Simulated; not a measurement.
Consider TiAl (space group P4/mmm, No. 123; relaxed with 0.1 eV smearing).

```
CELL_PARAMETERS angstrom
      2.82407     0.00000     0.00000
      0.00000     2.82407     0.00000
      0.00000     0.00000     4.07475
ATOMIC_POSITIONS crystal
  Ti 0.00000 0.00000 0.00000
  Al 0.50000 0.50000 0.50000
```

Cartesian axes are those of the cell as printed.

Level of theory: DFT with PBE, PAW potentials and a 420 eV plane-wave cutoff, no SOC.

For the base:

```
Property                         Value
-----------------------------  -------
Pressure                       0.0 GPa
Shortest interatomic distance  2.824 Å
```

Now apply this change: the cell is stretched by 1.00 % along x with no lateral relaxation, atoms relaxed at fixed cell.

Task: How does this affect the energy relative to the base?

Result: The energy goes up by 1.0 meV/atom.

Task: Predict the new pressure.

Result: The pressure (mean of the normal stresses, compression positive) goes from zero to -1.1 GPa.

Task: How does this affect the shortest interatomic distance?

Result: The shortest interatomic distance stays 2.824 Å.

The cells carry an imposed strain or load. Whether these cells are dynamically stable was not tested. All final runs are without spin polarisation.
